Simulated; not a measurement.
CsH (Pm-3m), PBEsol, rigid bands: band gap 2.54 eV, N_c = 3.53e19 cm⁻³ and N_v = 7.07e18 cm⁻³ at 300 K, conductivity masses of 0.548 mₑ (electrons) and 0.446 mₑ (holes). Take k_BT = 0.02585 eV.

**Question.** Find the intrinsic carrier density and the intrinsic Fermi level.

**Answer.** n_i = √(N_c N_v) exp(−E_g/2k_BT) = 1.58e19 × exp(−49.13) = 7.3e-3 cm⁻³. The level lies (k_BT/2) ln(N_v/N_c) = -21 meV from mid-gap (positive towards the conduction band). Each 0.1 eV added to the gap lowers n_i by a factor of 6.9.

**Question.** A film of it is 5 nm thick. Estimate the confinement energies in an infinite well.

**Answer.** ħ²π²/(2m t²) = 0.376 eV·nm²/(m/mₑ × t²) gives 27.4 meV for electrons and 33.7 meV for holes, so the gap would widen to about 2.60 eV. Finite barriers and nonparabolic bands lower this, and with several valleys or bands the heaviest mass along the normal sets the lowest level, not this average.

**Question.** What thermal injection velocity √(2k_BT/πm) limits a ballistic channel?

**Answer.** 7.27e6 cm/s for electrons and 8.06e6 cm/s for holes, a ratio of √(m_h/m_e) = 0.902, for dilute carriers.

Rigid, parabolic bands with the computed gap; masses take one relaxation time for all states. Spin-orbit coupling is left out; where it splits the top of the valence band, N_v and the p-type Seebeck coefficient come out somewhat high without it.

Computed structure with no diffraction record at hand here (it may be known, metastable or hypothetical): CsH (Pm-3m).
